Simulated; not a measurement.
**What P = 5 GPa does to Mg₂FeH₆**

Take Mg2FeH6 (space group Fm-3m, No. 225; a = 6.344 Å) as the base.

It is then changed as follows: a hydrostatic pressure of 5 GPa.

Calculations: PBEsol, no spin-orbit coupling. Γ-centred 9×9×9 mesh, Fermi–Dirac width 0.05 eV.

The volume per atom falls by 0.37 Å³ (7.09 Å³ → 6.72 Å³) and the density increases by 0.16 g/cm³ to 3.03 g/cm³. The shortest interatomic distance shrinks by 0.8 pm, from 155.0 pm to 154.3 pm and the enthalpy H = E + PV relative to the base's energy is +0.22 eV/atom. The band gap increases by 0.04 eV, from 1.80 eV to 1.84 eV and the gap character stays direct at X. The mean gap deformation potential ΔEg/Δln V comes out as -0.7 eV and the width of the top valence band rises by 0.05 eV (0.78 eV → 0.83 eV).

Relaxations can't break the symmetry they start with, and stability was not tested. In one run the seeded moments were lost during the SCF. Run without spin polarisation: Mg2FeH6.
